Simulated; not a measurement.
A 217-atom cell of Ga on the Si site + 1 H in silicon, charge 0, off equilibrium (a step of a relaxation). Calculation: PBE, PAW (plane waves to 420 eV). Γ-point k-points, no spin polarisation. The relaxation began from host sites, with small random moves. Other starts of this defect can end lower.

```
217
Lattice="16.410 0.000 0.000 0.000 16.410 0.000 0.000 0.000 16.410" Properties=species:S:1:pos:R:3 pbc="T T T"
Ga    -0.036    -0.068    -0.040
Si    -0.083     2.779     2.767
Si     1.463     1.494     1.466
Si     1.337     4.108     4.106
Si     2.776    -0.090     2.779
Si     2.765     2.780    -0.083
Si     4.116     1.329     4.117
Si     4.104     4.110     1.336
Si    -0.008     0.000     5.472
Si    -0.004     2.735     8.203
Si     1.362     1.364     6.838
Si     1.364     4.102     9.568
Si     2.733    -0.003     8.204
Si     2.720     2.717     5.449
Si     4.101     1.364     9.570
Si     4.090     4.090     6.821
Si     0.001     0.003    10.941
Si    -0.015     2.759    13.644
Si     1.368     1.367    12.308
Si     1.349     4.125    15.003
Si     2.758    -0.017    13.640
Si     2.731     2.733    10.935
Si     4.114     1.355    15.009
Si     4.101     4.103    12.299
Si    -0.007     5.474    -0.006
Si    -0.006     8.203     2.733
Si     1.361     6.839     1.362
Si     1.364     9.568     4.100
Si     2.718     5.452     2.720
Si     2.732     8.204    -0.004
Si     4.090     6.822     4.091
Si     4.099     9.570     1.364
Si    -0.010     5.480     5.481
Si    -0.003     8.209     8.210
Si     1.364     6.844     6.843
Si     1.367     9.576     9.572
Si     2.731     5.463     8.195
Si     2.731     8.196     5.463
Si     4.100     6.831     9.563
Si     4.098     9.564     6.832
Si    -0.002     5.481    10.926
Si    -0.002     8.206    13.672
Si     1.365     6.847    12.295
Si     1.366     9.572    15.039
Si     2.737     5.484    13.658
Si     2.737     8.205    10.928
Si     4.102     6.842    15.036
Si     4.103     9.567    12.298
Si     0.000    10.937     0.002
Si    -0.024    13.637     2.759
Si     1.366    12.308     1.366
Si     1.339    15.009     4.118
Si     2.730    10.937     2.732
Si     2.759    13.635    -0.023
Si     4.101    12.301     4.101
Si     4.117    15.010     1.341
Si    -0.002    10.926     5.482
Si    -0.003    13.675     8.206
Si     1.363    12.302     6.842
Si     1.365    15.042     9.573
Si     2.736    10.934     8.201
Si     2.738    13.664     5.476
Si     4.102    12.300     9.569
Si     4.101    15.036     6.843
Si     0.001    10.943    10.941
Si     0.013    13.679    13.684
Si     1.368    12.307    12.307
Si     1.439    15.021    15.026
Si     2.737    10.931    13.667
Si     2.735    13.670    10.933
Si     4.121    12.279    15.035
Si     4.119    15.036    12.282
Si     5.472     0.000    -0.007
Si     5.446     2.716     2.719
Si     6.838     1.363     1.363
Si     6.818     4.090     4.091
Si     8.203    -0.003     2.734
Si     8.203     2.734    -0.004
Si     9.569     1.365     4.102
Si     9.568     4.101     1.365
Si     5.489    -0.016     5.490
Si     5.462     2.730     8.196
Si     6.848     1.363     6.849
Si     6.831     4.100     9.563
Si     8.214    -0.003     8.214
Si     8.194     2.731     5.463
Si     9.578     1.367     9.579
Si     9.563     4.099     6.831
Si     5.481    -0.002    10.927
Si     5.477     2.739    13.661
Si     6.842     1.367    12.298
Si     6.840     4.103    15.035
Si     8.205     0.000    13.673
Si     8.202     2.736    10.931
Si     9.572     1.367    15.041
Si     9.567     4.102    12.300
Si     5.481     5.481    -0.010
Si     5.462     8.198     2.731
Si     6.843     6.844     1.364
Si     6.830     9.566     4.100
Si     8.194     5.462     2.732
Si     8.209     8.209    -0.003
Si     9.562     6.831     4.100
Si     9.571     9.576     1.368
Si     5.460     5.461     5.461
Si     5.466     8.200     8.200
Si     6.830     6.831     6.831
Si     6.834     9.568     9.569
Si     8.199     5.467     8.200
Si     8.198     8.200     5.468
Si     9.568     6.836     9.569
Si     9.567     9.569     6.836
Si     5.469     5.469    10.932
Si     5.471     8.206    13.669
Si     6.836     6.836    12.302
Si     6.845     9.566    15.038
Si     8.205     5.471    13.669
Si     8.204     8.205    10.938
Si     9.566     6.843    15.038
Si     9.573     9.574    12.306
Si     5.482    10.925    -0.002
Si     5.476    13.664     2.740
Si     6.841    12.301     1.365
Si     6.843    15.036     4.103
Si     8.200    10.935     2.737
Si     8.203    13.676    -0.002
Si     9.568    12.299     4.103
Si     9.572    15.041     1.366
Si     5.468    10.934     5.470
Si     5.471    13.669     8.207
Si     6.835    12.303     6.836
Si     6.845    15.039     9.568
Si     8.203    10.938     8.205
Si     8.206    13.668     5.471
Si     9.573    12.306     9.574
Si     9.568    15.038     6.844
Si     5.470    10.937    10.938
Si     5.471    13.669    13.669
Si     6.841    12.306    12.305
Si     6.837    15.040    15.037
Si     8.209    10.941    13.675
Si     8.209    13.674    10.940
Si     9.576    12.311    15.043
Si     9.577    15.044    12.310
Si    10.940     0.003     0.001
Si    10.936     2.731     2.732
Si    12.309     1.367     1.367
Si    12.298     4.103     4.101
Si    13.647    -0.018     2.753
Si    13.643     2.759    -0.012
Si    15.009     1.355     4.113
Si    15.003     4.125     1.352
Si    10.926    -0.002     5.482
Si    10.930     2.736     8.203
Si    12.298     1.366     6.844
Si    12.299     4.102     9.569
Si    13.672     0.000     8.206
Si    13.660     2.738     5.478
Si    15.040     1.366     9.571
Si    15.036     4.103     6.840
Si    10.947     0.002    10.948
Si    10.933     2.738    13.669
Si    12.316     1.369    12.317
Si    12.281     4.120    15.036
Si    13.695     0.016    13.698
Si    13.671     2.736    10.934
Si    15.044     1.440    15.047
Si    15.036     4.121    12.283
Si    10.925     5.481    -0.001
Si    10.927     8.204     2.738
Si    12.294     6.847     1.366
Si    12.297     9.567     4.104
Si    13.656     5.484     2.739
Si    13.671     8.206    -0.001
Si    15.035     6.840     4.104
Si    15.038     9.571     1.366
Si    10.931     5.469     5.469
Si    10.937     8.206     8.205
Si    12.302     6.835     6.836
Si    12.306     9.575     9.574
Si    13.669     5.470     8.206
Si    13.669     8.206     5.472
Si    15.038     6.844     9.567
Si    15.038     9.567     6.846
Si    10.938     5.470    10.938
Si    10.939     8.208    13.674
Si    12.305     6.843    12.305
Si    12.307     9.576    15.042
Si    13.669     5.472    13.669
Si    13.675     8.209    10.939
Si    15.036     6.841    15.037
Si    15.042     9.577    12.308
Si    10.940    10.942     0.002
Si    10.932    13.669     2.737
Si    12.307    12.307     1.371
Si    12.282    15.036     4.119
Si    13.666    10.931     2.738
Si    13.681    13.682     0.016
Si    15.033    12.279     4.123
Si    15.024    15.026     1.435
Si    10.936    10.937     5.472
Si    10.940    13.674     8.210
Si    12.303    12.305     6.842
Si    12.308    15.044     9.577
Si    13.673    10.941     8.210
Si    13.668    13.669     5.472
Si    15.042    12.310     9.578
Si    15.036    15.039     6.838
Si    10.942    10.944    10.944
Si    10.948    13.683    13.682
Si    12.312    12.313    12.312
Si    12.322    15.051    15.053
Si    13.680    10.947    13.681
Si    13.681    13.683    10.948
Si    15.050    12.318    15.051
Si    15.052    15.051    12.322
H      2.464     2.149     2.459
```

Which atoms (counted from 1) feel the largest forces, and how much energy is released by the end of this relaxation?


```tsv
atom	Fx	Fy	Fz	size (eV/Å)
Si3	0.22	0.30	0.20	0.42
Ga1	-0.13	-0.16	-0.14	0.25
Si6	-0.12	-0.11	-0.01	0.16
Si5	-0.08	-0.09	-0.09	0.15
Si2	0.00	-0.09	-0.11	0.14
```
Relaxation lowers the energy by 0.21 eV.
